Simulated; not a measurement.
## (Zn,Cd)Se alloys, wurtzite start, 16-atom cells

Cells and atoms relaxed. Order is of the mixed sites (0 random, negative unlike neighbours favoured); cells of high symmetry are ordered arrangements. Sheared cells and those that changed their type are left out. Enthalpies are against end members in the wurtzite type. The wurtzite type need not be the stable form of ZnSe, so that mixing against the stable forms can cost more.

Method: PBE (plane waves to 420 eV, PAW). No spin–orbit coupling; PBE gaps are too small against experiment.

```tsv
site fractions	space group	order in the first shell	volume (Å³/atom)	mixing enthalpy (meV a site of the first mixed sublattice)	PBE gap (eV)
(1) Zn 0.125, Cd 0.875	Pm	-0.14	28.89	8	0.58
(2) Zn 0.250, Cd 0.750	Pmc2_1	-0.11	28.05	10	?
(3) Zn 0.500, Cd 0.500	P1	-0.17	26.51	22	0.75
(4) Zn 0.500, Cd 0.500	Pm	0.00	26.50	27	0.74
(5) Zn 0.500, Cd 0.500	Pmc2_1	-0.33	26.51	18	0.75
(6) Zn 0.500, Cd 0.500	Pca2_1	0.00	26.43	13	0.81
(7) Zn 0.750, Cd 0.250	Pmc2_1	-0.11	24.97	13	0.96
```

Q: Some entries are withheld; supply them.

A: 
- (2) Zn 0.250, Cd 0.750, PBE gap (eV): 0.65
